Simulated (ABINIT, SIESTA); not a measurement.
An ABINIT input for a self-consistent single point of TePb (P1, 2 atoms in the cell) (DFT, PBE, plane waves, PAW (JTH v2.0 PBE PAW)):

```
# TePb, JTH v2.0 PBE PAW
pp_dirpath "./"
pseudos "Te.GGA_PBE-JTH.xml, Pb.GGA_PBE-JTH.xml"
acell 8.9048541014 8.9048541014 8.9048541014
rprim
         0.0000000000    0.7071067812    0.7071067812
         0.7071067812    0.0000000000    0.7071067812
         0.7071067812    0.7071067812    0.0000000000
natom 2
ntypat 2
znucl 52 82
typat 1 2
xred
         0.0024700000    0.0013810000    0.9958710000
         0.4975300000    0.4986190000    0.5041290000
ecut 20
pawecutdg 40
pawxcdev 0
occopt 1
nband 12
kptopt 1
ngkpt 9 9 9
nshiftk 1
shiftk 0 0 0
nstep 60
tolvrs 1.0e-10
prtwf 0
prtden 0
enunit 2
```

Question: Translate this input to SIESTA.

Answer: One input that does it (others would too):

```
# files in the folder: Te.psml Pb.psml (PseudoDojo PBE standard)
SystemName  TePb
SystemLabel siesta

NumberOfAtoms                2
NumberOfSpecies              2
%block ChemicalSpeciesLabel
  1 52 Te
  2 82 Pb
%endblock ChemicalSpeciesLabel
LatticeConstant              4.712246 Ang
%block LatticeVectors
     0.000000000    0.707106760    0.707106760
     0.707106760    0.000000000    0.707106760
     0.707106760    0.707106760    0.000000000
%endblock LatticeVectors
AtomicCoordinatesFormat      Ang
%block AtomicCoordinatesAndAtomicSpecies
    -0.009156504   -0.005527889    0.012831767  1
     3.341217504    3.337588889    3.319229233  2
%endblock AtomicCoordinatesAndAtomicSpecies

XC.functional                GGA
XC.authors                   PBE
PAO.BasisSize                DZP
PAO.EnergyShift              0.005 Ry
MeshCutoff                   400 Ry
%block kgrid.MonkhorstPack
    9   0   0  0.0
    0   9   0  0.0
    0   0   9  0.0
%endblock kgrid.MonkhorstPack
OccupationFunction           FD
ElectronicTemperature        10 K

MaxSCFIterations             150
SCF.Mixer.Method             Pulay
SCF.Mixer.Weight             0.2
SCF.Mixer.History            6
SCF.DM.Tolerance             1.0E-05
Diag.ParallelOverK           true
WriteForces                  true
```

Basis, cutoffs, solver keys and any potentials are the target program's own. This input uses DFT, GGA PBE, numerical atomic orbitals DZP, PseudoDojo PBE standard norm-conserving potentials (rewritten from UPF to PSML). Both were run: pressure -1.72 GPa in ABINIT and -0.96 in SIESTA; largest force 0.008 eV/Å in ABINIT and 0.012 in SIESTA; gap on the mesh 1.034 eV in ABINIT and 1.122 in SIESTA.

On ABINIT: the starting cell comes from a database of computed structures (which also holds hypothetical and non-ambient phases and stackings), without a prior relaxation at this level. Its lattice was rescaled by a random factor within 2.5 % of one. For this run, on top of that: atoms moved at random. Spin-orbit coupling is off.

On SIESTA: the starting cell comes from a database of computed structures (which also holds hypothetical and non-ambient phases and stackings), without a prior relaxation at this level. Its lattice was rescaled by a random factor within 2.5 % of one. For this run, on top of that: atoms moved at random. Spin-orbit coupling is off. Values carry the incompleteness of an atom-centred basis.
